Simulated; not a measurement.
Total energies of slabs of the (110) face of rutile TiO2 (19.463 Å² a face), relaxed in the 1x1 cell at growing thickness on one mesh; they count from the potentials' own zero. For a series of one composition E(N) = N·e + 2γA once the faces are apart.

Level of theory: PBE (plane waves to 420 eV, PAW).

| slab | atoms N | E (eV) |
|---|---|---|
| 12 atoms | 12 | -14553.960 |
| 18 atoms | 18 | -21830.261 |
| 24 atoms | 24 | -29108.415 |
| 30 atoms | 30 | -36385.266 |
| 36 atoms | 36 | ? |
| 48 atoms | 48 | -58217.574 |

Problem. Fit a straight line y = a·x + b by least squares to the 5 complete rows (x: atoms N; y: E (eV)).

Solution. the means are x̄ = 26.4000000 and ȳ = -32019.09520; Σ(x − x̄)² = 763.20 and Σ(x − x̄)(y − ȳ) = -925675.144, so a = -1212.88672 and b = ȳ − a·x̄ = 1.1142. The largest residual is 0.5858. The residuals aren't random: slabs with an even number of layers (6 atoms each) lie below the line and those with an odd number above it, the known odd-even oscillation of this face. The slope therefore only estimates the bulk energy an atom, and γ = b/2A = 0.46 J/m² (1 eV/Å² = 16.02 J/m²) is rough; the thickest slab against a separate bulk run gives 0.36 J/m².

Problem. What does the line predict for the withheld row, 36 atoms, and what did the calculation give?

Solution. the line gives -43662.808; the calculation gave -43662.980, a miss of -0.172. This slab has an even number of layers and, like the other even ones, lies below the line.
